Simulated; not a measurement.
Consider ScCuO2 (space group P6_3/mmc, No. 194; a = 3.2028 Å, c = 11.2844 Å). Axes: x lies along a and z along c of the hexagonal cell.

The values are results of PBEsol (PAW; 420 eV plane waves; no SOC), not measurements.

Modification: uniaxial strain ε_yy = −0.83 %, all other strain components held at zero; the atoms relax in the strained cell.

Q: What does the calculation give for the energy relative to the base and stress after the change?

A: The energy rises by 0.6 meV/atom; the stress (xx, yy, zz, yz, xz, xy; compression positive) amounts to (0.61, 1.84, 0.92, 0.00, 0.00, 0.00) GPa.

Whether these cells are dynamically stable was not tested. No Hubbard U is applied. The final runs are not spin-polarised.
